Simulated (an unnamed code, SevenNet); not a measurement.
For InSe (P6₃/mmc, No. 194; start mp-20485; the layered β polytype), the machine-learned potential SevenNet-l3i5 (trained on PBE and PBE+U data) gives:

```
Item                  Result
------------------  --------
lattice constant a   4.092 Å
c axis length       19.583 Å
```

Problem. What does PBE-D3(BJ) (unnamed code, plane waves, PAW) give for the same quantities?

Solution. 
- lattice constant a: 4.032 Å (falls by 1.5 %)
- lattice parameter c: 16.761 Å (drops by 14 %)

Changes are worked out from the printed values.

Unless a cell is named, each level is at its own relaxed cell (SevenNet-l3i5 35.50, PBE-D3(BJ) 29.50 Å³/atom).

Caveats: the relaxation could not lower the start's symmetry, so the cell can be a saddle point above a distorted one (SevenNet-l3i5, PBE-D3(BJ)). The unnamed code's density-functional and Hartree–Fock values are scalar-relativistic unless marked +SOC, with PAW data made under PBE.

A start named mp-… is a Materials Project structure, which can be a computed phase never made.
